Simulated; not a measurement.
```
BeTe
1.0
    0.00000     2.80217     2.76013
    2.80217     0.00000     2.76013
    2.80217     2.80217     0.00000
Be Te
1 1
Cartesian
  0.00000   0.00000   0.00000
  1.40108   1.40108   1.38007
```

No spin polarisation.

All numbers come from PBEsol/PAW, no SOC. Settings: 10×10×10 k-points, 0.05 eV Fermi–Dirac smearing.

Problem. Predict the pressure, band gap, gap character and hole mass.

Solution. 
- Pressure (mean of the normal stresses, compression positive): 0.95 GPa
- Band gap: 1.67 eV
- Gap character: indirect, Γ → M
- Hole mass: 0.20 mₑ along z, 0.32 mₑ across (at Γ)

With Te present, leaving out spin-orbit coupling can change the band edges. The cells carry an imposed strain or load. Masses are band curvatures over ±0.01 Å⁻¹ around the edge. No phonon test of stability was made. The cell was made from BeTe in the zinc blende structure (space group F-43m, No. 216) by this change: uniaxial strain ε_zz = −1.50 %.
